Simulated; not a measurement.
The reference is Pb in the fcc (Cu type) structure (space group Fm-3m, No. 225; a = 5.0400 Å; relaxed with 0.1 eV smearing). Axes: x, y, z lie along the cube axes.

Method: PBE, no SOC.

Base values:

| Property | Value |
|---|---|
| Shortest interatomic distance | 3.564 Å |

Modification: tensile biaxial strain of 3.00 % in the plane normal to [001], as in epitaxy on a mismatched substrate; the out-of-plane cell vector and the atoms relax.

Problem. How does this affect the shortest interatomic distance?

Solution. The shortest interatomic distance decreases by 0.024 Å (3.564 Å → 3.540 Å).

Problem. What happens to the out-of-plane strain?

Solution. The out-of-plane strain is -4.47 %.

Problem. How does this affect the energy relative to the base?

Solution. The energy increases by 4.6 meV/atom.

Whether these cells are dynamically stable was not tested.
